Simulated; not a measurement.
VN under a change: x(Ta) = 0.25, 8 atoms, R-3m

Take VN in the rock salt structure (space group Fm-3m, No. 225; a = 4.105 Å; ferromagnetic) as the base.

The other end (x = 1) is TaN in the rock salt structure (space group Fm-3m, No. 225): 10.62 Å³/atom, gap zero; this end may not be an ambient phase.

Now apply this change: Ta replaces 25.0 % of the V, ordered in a cell of 8 atoms (starting symmetry R-3m) and fully relaxed.

Method: r2SCAN (plane waves to 500 eV, PAW, spin-orbit coupling left out), earlier PAW set. Γ-centred 13×13×13 mesh, Fermi–Dirac width 0.05 eV, for the changed cell.

The volume per atom increases by 0.89 Å³ to 9.54 Å³ and the shortest interatomic distance increases by 0.048 bohr, from 3.878 bohr to 3.926 bohr. The band gap remains zero and the magnetic state goes from ferromagnetic to ferrimagnetic. The largest site moment increases by 1.115 μB to 1.42 μB and the mixing energy is -0.06 eV/atom (to 0.01 eV only: unlike meshes or grids). The deviation of the volume from the linear (Vegard-type) interpolation amounts to +4.4 % and the mean first-shell distances comes out as V–N 2.111 Å (end compound 2.052 Å), Ta–N 2.152 Å (end compound 2.198 Å).

Other magnetic orders, which the real material may have, were not ruled out. Each cell is one ordered arrangement of few atoms, which overstates ordering effects compared with a random alloy. Whether these cells are dynamically stable was not tested. Seeded moments were not kept for x(Ta) = 0.25, 8 atoms, R-3m and the base. Spin-polarised in the final run: TaV3N4 and base; the other runs are not. This is not the structure that TaN has at room temperature and ambient pressure.

The program is an electronic-structure code.
